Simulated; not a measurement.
Checking a run of the unnamed code on NaTaO₃ (Pm-3m, 5 atoms in the cell). The aim is a self-consistent single point with DFT, PBEsol, plane waves, default PAW files made with PBE.

Cell that was meant: a = 3.9310 Å, b = 3.9310 Å, c = 3.9310 Å, α = 90.00°, β = 90.00°, γ = 90.00°.

Part of the input:

Unnamed-code input:
```yaml
    - { symbol: O, position: [0.000000, 0.500000, 0.500000] }
    - { symbol: O, position: [0.500000, 0.000000, 0.500000] }
basis:
  ecutwfc: 125.0
kpoints:
  mp_grid: { grid: [7, 7, 7], shift: [0.5, 0.5, 0.5] }
hamiltonian:
```

Output (repeated stretches shortened):

```
   [... lines left out ...]
PAW frozen core: O, regenerated for the run's functional, and the local potential with it
Initial density: superposition of atomic densities (neutral atoms: chi_scale 0, normalization atom), corrected by the library's trained network
Initial wavefunctions: pseudopotential atomic-orbital guess
Eigensolver: davidson
Functional: x = pbesol(κ = 0.804, μ = 0.12345679012345678), c = pbesol(β = 0.046)
SCF iter   1: F=—  HF=-12849.412731 eV  |F-HF|=—  |Δ(HF+E_count)|=         —  Δρ=4.71e-1  dr2=7.50e1  ethr=1.77e-3  ⟨swp⟩=5.1  Hψ=2200  notcnv=0
all-band conjugate gradients solve this SCF's bands
preconditioner: auto → LDOS
SCF iter   2: F=—  HF=-12812.542199 eV  |F-HF|=—  |Δ(HF+E_count)|=    3.69e1  S|Δr|=    0.00e0  Δρ=1.03e-1  dr2=4.06e0  ethr=1.77e-3  ⟨swp⟩=3.8  Hψ=1635  notcnv=0  defer=14
   [... lines left out ...]
SCF iter  10: F=—  HF=-12810.871785 eV  |F-HF|=—  |Δ(HF+E_count)|=   1.28e-6  S|Δr|=    0.00e0  Δρ=4.06e-5  dr2=1.13e-6  ethr=1.10e-8  ⟨swp⟩=2.0  Hψ=724  notcnv=0  defer=20
SCF iter  11: F=—  HF=-12810.871784 eV  |F-HF|=—  |Δ(HF+E_count)|=   3.71e-7  S|Δr|=    0.00e0  Δρ=1.88e-5  dr2=2.44e-7  ethr=2.84e-9  ⟨swp⟩=2.2  Hψ=634  notcnv=0  defer=20
SCF iter  12: F=-12810.871784 eV  HF=-12810.871784 eV  |F-HF|=1.05e-8  |Δ(HF+E_count)|=   9.38e-8  S|Δr|=    0.00e0  Δρ=4.69e-6  dr2=1.57e-8  ethr=2.50e-10  ⟨swp⟩=9.2  Hψ=1798  notcnv=0
SCF 1 converged in 12 iterations: F = -12810.871784 eV  dr2 = 1.57e-8
Stability not checked (fill_not_monotonic)
Free energy (F): -12810.871784 eV
Internal energy: -12810.871784 eV  (E = F + TS)
E sigma→0 (E₀):  -12810.871784 eV
Fermi energy:    10.190987 eV
--- Forces (eV/Å), atoms counted from 1 ---
  atom   1  Ta     0.00000000     0.00000000     0.00000000
   [... zero for the other atoms too ...]
--- Stress (GPa, compression-positive) ---
      -31.361947      -0.000000       0.000000
        0.000000     -31.361947       0.000000
        0.000000       0.000000     -31.361947
  P = ⅓ Tr σ = -31.3619 GPa (-313.619 kbar)
  The stress holds the Pulay correction. Without it, at fixed plane waves, as pw.x and ABINIT print it: P = -879.3452 GPa
```

**Question.** Is this run sound? If not, what is wrong?

**Answer.** The run is not sound. The fault is a basis or grid far too coarse for these potentials. The error of an incomplete plane-wave basis or grid does not cancel at such settings. To fix it, restore the cutoff that the potentials need and check convergence. The run converged in 12 iterations without an error; against the sound input the free energy goes up by 32.0 eV/atom and the pressure goes from 2.29 to -31.36 GPa. At a fixed set of plane waves, without the program's Pulay estimate, the pressure is -879.35 GPa against 1.67 GPa.

An input that runs soundly differs in these lines (not the only fix; some lines may just follow from the change or write a value another way):
```diff
-  ecutwfc: 125.0
+  ecutwfc: 420.0
```

With that input, the run converged in 7 iterations: free energy E − TS (on the zero of these files) -12970.6334 eV; pressure 2.29 GPa (DFT, PBEsol, plane waves, default PAW files made with PBE).

On the sound input: the starting cell comes from a database of published, mostly measured structures (it also holds non-ambient and calculated ones), without a prior relaxation at this level. Spin-orbit coupling is off. Spin polarisation is off. The unnamed code's pressure includes its estimate of the finite-basis (Pulay) stress. Without the estimate this run gives 1.67 GPa.
